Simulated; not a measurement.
Start from KI in the rock salt structure (space group Fm-3m, No. 225).

```xyz
2
Lattice="0.0000 3.5912 3.5912 3.5912 0.0000 3.5912 3.5912 3.5912 0.0000" Properties=species:S:1:pos:R:3 pbc="T T T"
K      0.0000     0.0000     0.0000
I      3.5912     3.5912     3.5912
```

Cartesian axes are those of the cell as printed.

All numbers come from PBE, scalar-relativistic without spin-orbit coupling.

For the base:

| Item | Result |
|---|---|
| Electron mass | 0.34 mₑ (at Γ) |
| Band gap | 3.86 eV |
| Gap character | direct at Γ |

One thing is altered: the cell is compressed by 0.50 % along z with no lateral relaxation, atoms relaxed at fixed cell.

Task: What does the calculation give for the energy relative to the base after the change?

Result: The energy stays essentially unchanged.

Task: Predict the new electron mass.

Result: The electron mass stays 0.34 mₑ (at Γ).

Task: How does this affect the band gap?

Result: The band gap grows by 0.01 eV, from 3.86 eV to 3.87 eV.

Task: Predict the new gap character.

Result: The gap character is still direct at Γ.

Spin-orbit coupling, missing from the scalar runs, can matter with I. The cells carry an imposed strain or load. Masses are band curvatures over ±0.01 Å⁻¹ around the edge. Whether these cells are dynamically stable was not tested. k-point labels follow each cell's own Brillouin zone.
